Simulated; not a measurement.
Subject: the formation energy of ZnS (wurtzite, P6₃mc) from the elements. Reaction: S (Fddd) + Zn (hcp) → ZnS (wurtzite). Negative: the products are lower in energy. The value is per atom of the solid.

ZnS (wurtzite, P6₃mc), 4 atoms in the cell, k-point mesh 12×12×6 on the run's own vectors.
```yaml
crystal:
  lattice:
    - [3.79483, 0.00000, 0.00000]
    - [-1.89742, 3.28642, 0.00000]
    - [0.00000, 0.00000, 6.23458]
  atoms:
    - { symbol: Zn, position: [0.33333, 0.66667, 0.00054] }
    - { symbol: Zn, position: [0.66667, 0.33333, 0.50054] }
    - { symbol: S, position: [0.33333, 0.66667, 0.37446] }
    - { symbol: S, position: [0.66667, 0.33333, 0.87446] }
```

S (Fddd), 32 atoms in the cell, k-point mesh 4×4×4 on the run's own vectors. Conventional cell: a = 10.321 Å, b = 12.692 Å, c = 24.375 Å, α = β = γ = 90.00°.

Zn (hcp, P6₃/mmc), 2 atoms in the cell, k-point mesh 30×30×12 on the run's own vectors. Conventional cell: a = b = 2.618 Å, c = 4.803 Å, α = β = 90.00°, γ = 120.00°.

Plane-wave PAW calculations with the program, its default PAW set, cutoff 500 eV. The structures are at rest with PBE+D3(BJ); other levels are single points on them. Neutral cells; Fermi-Dirac smearing of at most 0.10 eV in the solids, energies taken to zero width. The lattices are those relaxed with PBE+D3(BJ), so at other levels the solids can be strained. Larger cells are relaxed from a start prepared with the learned potential CHGNet, on a coarser mesh till forces fall under 0.03 eV/Å, which some starts already meet. A dispersion term (D3(BJ), or D4 for r2SCAN) was computed beside these levels and is taken off wherever the name lacks it. Nuclei at rest; no vibrational terms. The structures are the rest points that the relaxations reached, not proven lowest.

### Question
What value does r2SCAN give?

### Answer
-0.98 eV/atom, for S (Fddd) + Zn (hcp) → ZnS (wurtzite).
